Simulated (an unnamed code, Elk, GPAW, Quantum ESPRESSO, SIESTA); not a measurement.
**GaCo (P1, 2 atoms in the cell) computed with different codes at matched settings**

Self-consistent single point, at a second geometry (lattice scaled by 0.98). First geometry:

```yaml
crystal:
  lattice:
    - [2.84723, 0.00000, 0.00000]
    - [0.00000, 2.84723, 0.00000]
    - [0.00000, 0.00000, 2.84723]
  atoms:
    - { symbol: Ga, position: [0.50032, 0.49863, 0.50471] }
    - { symbol: Co, position: [0.99968, 0.00137, 0.99529], spin: 3.0 }
```
(The spins are starting values, not results.)

Shared settings, as the unnamed code writes them: kpoints.mp_grid.grid = 7 7 7; scf.occupations.method = fermi_dirac; scf.occupations.width = 0.0073 Ry. Potentials and cutoffs stand in the table.

| code | model | ΔF from the first geometry (meV/atom) | pressure (GPa) | largest force (eV/Å) | cutoff |
|---|---|---|---|---|---|
| Elk | PBE, all-electron FP-LAPW, Elk's shipped species files, default APW+lo basis | 65.5 | – | – | rgkmax 7 |
| Quantum ESPRESSO | PBE, PSlibrary ultrasoft (PBE) pseudopotentials | 69.5 | 23.97 | 0.264 | 70 Ry |
| unnamed code | PBE, PAW files | 59.7 | 21.60 | 0.254 | default |
| SIESTA | GGA PBE, numerical atomic orbitals DZP, PseudoDojo PBE standard norm-conserving potentials (rewritten from UPF to PSML) | 60.5 | 21.68 | 0.292 | grid 400 Ry |
| GPAW | PBE, GPAW PAW datasets PBE (gpaw-data 1.0.1) | 72.2 | 25.12 | 0.267 | 850 eV |

A dash marks a value that a program does not give, or that is left out as unsure.

On the unnamed code's run: the starting moments vanished: the run ended non-magnetic, which need not be the lowest state. The program warned that a starting moment was not kept.

The spread over the programs that give each value: ΔF from the first geometry within 12.5 meV/atom; pressure within 3.52 GPa; largest force within 0.038 eV/Å.

SIESTA uses small atom-centred bases, whose incompleteness enters pressures, forces and empty levels differently from a plane-wave cutoff. Elk treats all electrons, but the usual bases taken here (sphere radii, linearisation, local orbitals, empty states) were not tested for convergence, so the values are no reference for the others. The unnamed code's pressure is given at a fixed set of plane waves, as the other plane-wave codes print theirs; with its correction for the finite basis it is 21.75 GPa.

The starting cell comes from a database of computed structures (which also holds hypothetical and non-ambient phases and stackings), without a prior relaxation at this level. Its atoms were displaced at random from the sites of space group no. 221. For this run, on top of that: lattice scaled by 0.98.

Keys are those of the unnamed code.
